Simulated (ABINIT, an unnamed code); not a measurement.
An ABINIT input for a self-consistent single point of AlCo (Pm-3m, 2 atoms in the cell) (DFT, PBE, plane waves, PAW (JTH v2.0 PBE PAW)):

```
# AlCo, JTH v2.0 PBE PAW
pp_dirpath "./"
pseudos "Al.GGA_PBE-JTH.xml, Co.GGA_PBE-JTH.xml"
acell 3*1.0
rprim
         5.2820736464    0.0000000000    0.0000000000
         0.0000000000    5.2820736464    0.0000000000
         0.0000000000    0.0000000000    5.2820736464
natom 2
ntypat 2
znucl 13 27
typat 1 2
xred
         0.0000000000    0.0000000000    0.0000000000
         0.5000000000    0.5000000000    0.5000000000
ecut 60 Ry
pawecutdg 120 Ry
pawxcdev 0
ixc 11
occopt 7
tsmear 0.272 eV
nband 15
kptopt 1
ngkpt 9 9 9
nshiftk 1
shiftk 0 0 0
nstep 60
tolvrs 1.0e-12
prtwf 0
prtden 0
enunit 2
```

Task: Write the same calculation as an input for the unnamed code.

Result: One input that does it (others would too):

Unnamed-code input:
```yaml
# AlCo
crystal:
  lattice:
    - [2.795153, 0.000000, 0.000000]
    - [0.000000, 2.795153, 0.000000]
    - [0.000000, 0.000000, 2.795153]
  atoms:
    - { symbol: Al, position: [0.000000, 0.000000, 0.000000] }
    - { symbol: Co, position: [0.500000, 0.500000, 0.500000] }
basis:
  ecutwfc: 420.0
kpoints:
  mp_grid: { grid: [9, 9, 9] }
hamiltonian:
  xc: pbe
  pseudopotentials: { kind: paw }
scf:
  occupations: { method: gaussian, width: 0.272 }
output:
  forces: true
  eigenvalues: true
  stress: true
```

Basis settings and potentials, where a program has them, do not carry over. This input uses DFT, PBE, plane waves, PAW files. Both were run: pressure 12.29 GPa in ABINIT and 12.32 in the unnamed code. The unnamed code's pressure is the one without its finite-basis correction.

On the unnamed code: the starting cell comes from a database of computed structures (which also holds hypothetical and non-ambient phases and stackings), without a prior relaxation at this level. Its lattice was rescaled by a random factor within 2.5 % of one. Spin polarisation is off. With a pressure of about 12 GPa the cell is away from its equilibrium volume at this level.

On ABINIT: the starting cell comes from a database of computed structures (which also holds hypothetical and non-ambient phases and stackings), without a prior relaxation at this level. Its lattice was rescaled by a random factor within 2.5 % of one. Spin polarisation is off. With a pressure of about 12 GPa the cell is away from its equilibrium volume at this level.
